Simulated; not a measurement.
# (Ga,In)(As,Sb) alloys, zinc blende start, 32-atom cells

Cells and atoms relaxed. Order is of the Ga/In sites alone (0 random, negative unlike neighbours favoured); cells of high symmetry are ordered arrangements. Sheared cells and those that changed their type are left out. Enthalpies are against end members in the zinc blende type.

All values below come from PBE (plane waves to 420 eV, PAW). Scalar-relativistic, without spin–orbit coupling; with elements this heavy it can move edges by tenths of an eV. PBE wrongly closes the gaps of zinc blende GaSb, InAs and InSb at this level, so the small gaps below, read on a 3×3×3 k-mesh, are no guide to the alloys' real gaps or to their trend with composition.

```csv
site fractions,space group,order in the first shell,volume (Å³/atom),mixing enthalpy (meV a site of the first mixed sublattice),PBE gap (eV)
"(1) Ga 0.250, In 0.750, As 0.250, Sb 0.750",P1,-0.06,33.01,39,0.04
"(2) Ga 0.500, In 0.500, As 0.375, Sb 0.625",P1,-0.08,30.53,74,0.04
"(3) Ga 0.500, In 0.500, As 0.562, Sb 0.438",P1,-0.08,29.34,54,0.08
"(4) Ga 0.500, In 0.500, As 0.562, Sb 0.438",P1,0.00,29.31,53,0.06
"(5) Ga 0.500, In 0.500, As 0.562, Sb 0.438",C2,-0.33,29.39,83,0.08
"(6) Ga 0.500, In 0.500, As 0.562, Sb 0.438",P1,-0.04,29.29,63,0.02
"(7) Ga 0.500, In 0.500, As 0.625, Sb 0.375",P1,-0.08,28.88,69,0.06
```
